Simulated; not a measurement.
A working input for the (101) slab of ZnCu2SnSe4 (cut from a parent of space group no. 82; 16 atoms in the cell) (DFT, LDA (PW92), plane waves, PAW files made with PBE):

Input:
```yaml
# Cu2SnZnSe4
crystal:
  lattice:
    - [5.811669, 0.000000, 0.000000]
    - [0.000000, 12.938682, 0.000000]
    - [0.000000, 0.000000, 20.435900]
  atoms:
    - { symbol: Zn, position: [0.500000, 0.235450, 0.482377] }
    - { symbol: Zn, position: [0.000000, 0.735450, 0.482377] }
    - { symbol: Cu, position: [0.000000, 0.134574, 0.608532] }
    - { symbol: Cu, position: [0.000000, 0.035889, 0.419296] }
    - { symbol: Cu, position: [0.500000, 0.634574, 0.608532] }
    - { symbol: Cu, position: [0.500000, 0.535889, 0.419296] }
    - { symbol: Sn, position: [0.500000, 0.935012, 0.545452] }
    - { symbol: Sn, position: [0.000000, 0.435012, 0.545452] }
    - { symbol: Se, position: [0.259730, 0.277487, 0.579901] }
    - { symbol: Se, position: [0.233490, 0.188120, 0.391468] }
    - { symbol: Se, position: [0.740270, 0.385025, 0.445412] }
    - { symbol: Se, position: [0.766510, 0.091170, 0.512715] }
    - { symbol: Se, position: [0.759730, 0.777487, 0.579901] }
    - { symbol: Se, position: [0.733490, 0.688120, 0.391468] }
    - { symbol: Se, position: [0.240270, 0.885025, 0.445412] }
    - { symbol: Se, position: [0.266510, 0.591170, 0.512715] }
basis:
  ecutwfc: 30.9 Ry
kpoints:
  mp_grid:
    grid: [3, 2, 1]
hamiltonian:
  xc: lda
  pseudopotentials:
    paw: { folder: ./paw }
    kind: paw
scf:
  occupations:
    method: gaussian
    width: 0.0073 Ry
output:
  forces: true
  eigenvalues: true
  stress: true
```

The run converged in 16 iterations: free energy E − TS (on the zero of these files) -87535.1175 eV; Fermi level (on the code's own zero) -2.16 eV; pressure averaged over the cell with its vacuum -1.72 GPa; largest force (vector length) 1.982 eV/Å. Each of these slips is then made, one at a time:

(1)
too little vacuum: the third cell length is cut from 20.44 to 8.94 Å, with the slab itself kept as it is

(2)
```diff
-    - [5.811669, 0.000000, 0.000000]
-    - [0.000000, 12.938682, 0.000000]
-    - [0.000000, 0.000000, 20.435900]
+    - [3.075403, 0.000000, 0.000000]
+    - [0.000000, 6.846856, 0.000000]
+    - [0.000000, 0.000000, 10.814213]
```

### Question
Predict the outcome of each change.

### Answer

(1) Too little vacuum between periodic images. The run converged in 16 iterations without an error; against the sound input the free energy drops by 4.4 meV/atom and the largest force goes from 1.982 to 1.940 eV/Å.

(2) Cell lengths in the wrong unit (bohr against Å). The run converged in 13 iterations without an error; against the sound input the free energy goes up by 54.4 eV/atom and the largest force goes from 1.982 to 156.0 eV/Å.

The starting cell comes from a database of computed structures (which also holds hypothetical and non-ambient phases and stackings), without a prior relaxation at this level. The slab is cut from that crystal, and its faces are unrelaxed. Its lattice was rescaled in the plane by a random factor within 2.5 % of one. Spin polarisation is off. The two faces of this cut differ, and no dipole correction was used. In the base run, forces exceed 1 eV/Å. Without a gap this mesh is coarse (it stands for a supercell whose shortest in-plane vector is 17 Å).

Left out of this page: 4 runs of the series outside the window shown, repeating another row's setting, or not comparable; 1 run of the series stopped by limits of time or memory.
